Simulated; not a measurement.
Take K in the bcc (W type) structure (space group Im-3m, No. 229; relaxed with 0.1 eV smearing) as the base.

```xyz
1
Lattice="-2.6073 2.6073 2.6073 2.6073 -2.6073 2.6073 2.6073 2.6073 -2.6073" Properties=species:S:1:pos:R:3 pbc="T T T"
K      0.0000     0.0000     0.0000
```

Cartesian axes are those of the cell as printed.

Calculations: PBEsol, PAW, 420 eV (no SOC).

Modification: the cell is compressed by 2.00 % along z with no lateral relaxation, atoms relaxed at fixed cell.

How does this affect the energy relative to the base?

The energy rises by 0.5 meV/atom.

Predict the new stress.

The stress (xx, yy, zz, yz, xz, xy; compression positive) comes out as (0.1, 0.1, 0.1, 0.0, 0.0, 0.0) GPa.

The cells carry an imposed strain or load. Whether these cells are dynamically stable was not tested.
